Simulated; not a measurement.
The parent structure is GaSe in the beta-GaS type structure (space group P6_3/mmc, No. 194).

```xyz
8
Lattice="3.7048 0.0000 0.0000 -1.8524 3.2085 0.0000 0.0000 0.0000 15.5083" Properties=species:S:1:pos:R:3 pbc="T T T"
Ga     0.0000     2.1390     2.6710
Ga     1.8524     1.0695    10.4251
Ga     1.8524     1.0695    12.8374
Ga     0.0000     2.1390     5.0832
Se     0.0000     2.1390     9.2459
Se     1.8524     1.0695     1.4917
Se     1.8524     1.0695     6.2624
Se     0.0000     2.1390    14.0166
```

Calculations: PBEsol-D3(BJ) (plane waves to 420 eV, PAW, without spin-orbit coupling).

One change was made to it. Results:

| quantity | base | after |
|---|---|---|
| band gap | 0.82 eV | 0.77 eV |
| gap character (in this cell's own zone, which can be folded) | – | indirect, T → F |
| gap between layers | – | 2.94 Å |
| volume per atom | 23.04 Å³ | 22.94 Å³ |

### Question
Below, a₁ and a₂ are shortest in-plane lattice vectors taken at an acute angle (not the obtuse pair of the cell above), so (a₁+a₂)/3 is the in-plane projection of a Ga–Se bond. Which of these changes matches the shifts?
(A) one layer a cell, next layer shifted by (a₁+a₂)/3, start R3m
(B) one layer a cell, next layer shifted by [0, 0], start P-6m2
(C) two layers a cell, second turned by 180° and shifted by (a₁+a₂)/3 (Se over Se across the gap), start P6_3/mmc
(D) two layers a cell, second turned by 180° and shifted by 2(a₁+a₂)/3 (Ga over Ga, Se staggered across the gap), start P6_3/mmc

### Answer
A, one layer a cell, next layer shifted by (a₁+a₂)/3, start R3m. For comparison, the band gap in the other runs: two layers a cell, second turned by 180° and shifted by 2(a₁+a₂)/3, start P6_3/mmc gives 0.72 eV; one layer a cell, next layer shifted by [0, 0], start P-6m2 gives 1.35 eV; two layers a cell, second turned by 180° and shifted by (a₁+a₂)/3, start P6_3/mmc gives 1.35 eV.

No symmetry-breaking start was tried, so stability is untested. Labels are those of the standard path for the cell's own space group.

The program is a quantum-chemistry and plane-wave code.
